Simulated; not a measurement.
An input for wurtzite AlN (0 0 1) on 3C silicon carbide (1 1 1) (film strained to the substrate, faces as cut; a hypothetical periodic stack without vacuum, in which the Si atoms at the interface bond to only one C and one N and so keep dangling bonds, unlike in a fully bonded interface):

Input:
```yaml
crystal:
  lattice:
    - [3.0971275, 0.0, -0.07374029]
    - [1.5485633, 2.6821914, -0.038638874]
    - [-2.296938668, -0.019581922, 31.097621407]
  atoms:
    - { symbol: C, position: [0.845282393, 0.580854437, 0.023773501] }
    - { symbol: C, position: [0.266104217, 0.899519574, 0.105346843] }
    - { symbol: C, position: [0.68383422, 0.226981295, 0.186194658] }
    - { symbol: C, position: [0.101647301, 0.552548486, 0.267452575] }
    - { symbol: C, position: [0.521495615, 0.88673245, 0.349089116] }
    - { symbol: C, position: [0.93796476, 0.231000182, 0.430799791] }
    - { symbol: Si, position: [-0.090238701, 0.566375128, 0.082308662] }
    - { symbol: Si, position: [0.329835958, 0.893938081, 0.165274458] }
    - { symbol: Si, position: [0.747949451, 0.219391291, 0.24683151] }
    - { symbol: Si, position: [0.167962378, 0.552486521, 0.328323144] }
    - { symbol: Si, position: [0.581627031, 0.897923968, 0.409348453] }
    - { symbol: Si, position: [0.816997449, 0.329274556, 0.489165036] }
    - { symbol: Al, position: [0.709353305, -0.06692499, 0.569616243] }
    - { symbol: Al, position: [0.123254719, 0.279725366, 0.651868737] }
    - { symbol: N, position: [0.768558265, -0.054554434, 0.629919001] }
    - { symbol: N, position: [0.025679203, 0.264545256, 0.549359702] }
    - { symbol: Al, position: [0.868665711, -0.043847324, 0.733805141] }
    - { symbol: Al, position: [0.279211885, 0.290829586, 0.81574013] }
    - { symbol: N, position: [0.924964589, -0.042901706, 0.793867948] }
    - { symbol: N, position: [0.180951476, 0.288494953, 0.71208594] }
    - { symbol: Al, position: [1.027917793, -0.044581421, 0.897755778] }
    - { symbol: Al, position: [0.461901714, 0.268072488, 0.983727451] }
    - { symbol: N, position: [1.100708643, -0.061055544, 0.957220252] }
    - { symbol: N, position: [0.340141226, 0.287898072, 0.875546127] }
basis:
  ecutwfc: 420
  ecutrho_ratio: 4
  xc_grid: 2
kpoints:
  mp_grid: { grid: [9, 9, 1] }
hamiltonian:
  xc: pbe
  dispersion: none
  pseudopotentials: { kind: paw }
scf:
  n_extra_bands: 20
  occupations: { method: fermi_dirac, width: 0.05 }
output:
  forces: true
  stress: true
  eigenstates:
    kpoints:
      - [0, 0, 0]
      - [0.5, 0, 0]
      - [0, 0.5, 0]
      - [0.5, 0.5, 0]
    e_range: [-3.5, 3.5]
    localisation: true
relax:
  f_tol: 0.04
  max_steps: 70
  cell: { fix: [a, b, gamma], stress_tol: 0.3 }
```

The numbers are results of PBE (plane waves to 420 eV, PAW), not measurements. No spin–orbit coupling; the runs are not spin-polarised. Its k-point mesh 9×9×1, Fermi–Dirac width 0.05 eV.

Q: What does the end of the output print (band table and long remarks left out, numbers rounded to eight decimals)?

A: 
```
SCF converged after 10 iterations
Free energy (F): -10862.552863 eV
Harris-Foulkes:  -10862.552863 eV  (|F-HF|=7.29e-9)
Internal energy: -10862.530468 eV  (E = F + TS)
E sigma→0 (E₀):  -10862.541666 eV
Entropy (-TS):   -0.022395 eV (-0.933 meV/atom)
Fermi energy:    8.782105 eV
--- Per-component energies (eV) ---
  E_band       = 221.406460
  E_kinetic    = 1745.119079
  E_local      = -2131.911267  (includes V_loc(G=0)·N_el)
  E_nonlocal   = 641.821872
  E_hartree    = 725.113999
  E_xc         = -1235.088052
  E_vxc        = -1292.242477  (∫ρ·V_xc dr)
  E_paw        = -7240.519677  (= ΣΔE_a)
  E_vpaw       = -191.609409  (= ΣTr[D̂ρ^β])
  E_aug_tail   = 0.000656  (compensation charges beyond the density's cutoff)
  E_ewald      = -3367.067077
  E_smearing   = -0.022395  (= −TS)
  E_closure    = 0.000000  (closes the sum)
  Σ components = -10862.552863   (vs F -10862.552863, Δ=0.00e0)
--- Forces (eV/Å), atoms counted from 1 ---
  atom   1  C     -0.00247656     0.00246153    -0.01563942
  atom   2  C      0.00028743     0.00252628    -0.02144525
  atom   3  C      0.00009142     0.00050743    -0.01873032
  atom   4  C     -0.00009225     0.00165896    -0.00024120
  atom   5  C     -0.00313753     0.00594291     0.00662066
  atom   6  C      0.00174583     0.00263855     0.00837686
  atom   7  Si    -0.00008477     0.00063507     0.02069867
  atom   8  Si     0.00143377    -0.00021625     0.02039289
  atom   9  Si     0.00070179    -0.00013987     0.00996398
  atom  10  Si     0.00180234    -0.00282871    -0.00811334
  atom  11  Si     0.00238848    -0.00471381    -0.01140125
  atom  12  Si    -0.00204784     0.00172312     0.00165064
  atom  13  Al    -0.00149921    -0.00009444     0.01453319
  atom  14  Al    -0.00026011    -0.00029404    -0.01000082
  atom  15  N     -0.00011755    -0.00061240    -0.00742185
  atom  16  N      0.00192231    -0.00137686    -0.01385145
  atom  17  Al     0.00018198    -0.00155960    -0.01119662
  atom  18  Al     0.00091786    -0.00175754     0.00480940
  atom  19  N      0.00006457    -0.00069517     0.00878216
  atom  20  N      0.00065365    -0.00102228     0.02089151
  atom  21  Al     0.00008164    -0.00150139     0.02515833
  atom  22  Al    -0.00322307     0.00202265    -0.02011365
  atom  23  N      0.00114943    -0.00305957     0.01122142
  atom  24  N     -0.00048063    -0.00024379    -0.01484441
  max |Σ_I F_I| component: 1.00e-4 eV/Å
--- Stress (GPa, compression-positive) ---
       -2.499205       0.021672       0.076149
        0.021674      -2.193623      -0.029857
        0.076146      -0.029855       0.112451
  P = ⅓ Tr σ = -1.5268 GPa (-15.268 kbar)
--- Relaxed structure (5 steps of the walk, 5 accepted, 1 SCFs on fresh bases) ---
  F+E_penalty+E_count = -10862.55286289 eV   max|allowed force component| = 2.515e-2 eV/Å   (the final SCF, on the basis selected at the relaxed cell)
  cell:  # Å, volume = 260.8781 Å³
    - [3.09705855, -1.84615301e-6, -0.07658129]
    - [1.54853008, 2.68219051, -0.04000783]
    - [-2.31673144, -0.01874494, 31.46227021]
  atoms:
    - { symbol: C, position: [0.84611147, 0.58218059, 0.02811289] }
    - { symbol: C, position: [0.25802022, 0.91727257, 0.10865388] }
    - { symbol: C, position: [0.67075488, 0.25201407, 0.18919466] }
    - { symbol: C, position: [0.08370047, 0.58662118, 0.26969803] }
    - { symbol: C, position: [0.49667506, 0.92132147, 0.35020216] }
    - { symbol: C, position: [0.90871455, 0.25647118, 0.43022510] }
    - { symbol: Si, position: [-0.09604761, 0.58380863, 0.08779443] }
    - { symbol: Si, position: [0.31718603, 0.91840339, 0.16875832] }
    - { symbol: Si, position: [0.73008352, 0.25301733, 0.24923297] }
    - { symbol: Si, position: [0.14302758, 0.58775672, 0.32976734] }
    - { symbol: Si, position: [0.55567937, 0.92288925, 0.41036571] }
    - { symbol: Si, position: [0.96922984, 0.25764797, 0.49099320] }
    - { symbol: Al, position: [0.71342491, -0.07371190, 0.56981731] }
    - { symbol: Al, position: [0.12659607, 0.26161095, 0.65077697] }
    - { symbol: N, position: [0.77227853, -0.07202865, 0.62960810] }
    - { symbol: N, position: [0.02687662, 0.25917178, 0.54973504] }
    - { symbol: Al, position: [0.87308719, -0.06984735, 0.73165119] }
    - { symbol: Al, position: [0.28662122, 0.26482567, 0.81254334] }
    - { symbol: N, position: [0.93226306, -0.06875605, 0.79136421] }
    - { symbol: N, position: [0.18547613, 0.26306122, 0.71046948] }
    - { symbol: Al, position: [1.03383273, -0.06759690, 0.89344018] }
    - { symbol: Al, position: [0.44879996, 0.26823964, 0.97660789] }
    - { symbol: N, position: [1.09317457, -0.06701232, 0.95312232] }
    - { symbol: N, position: [0.34620424, 0.26536584, 0.87228545] }
```

Cost: roughly 4 core-minutes.
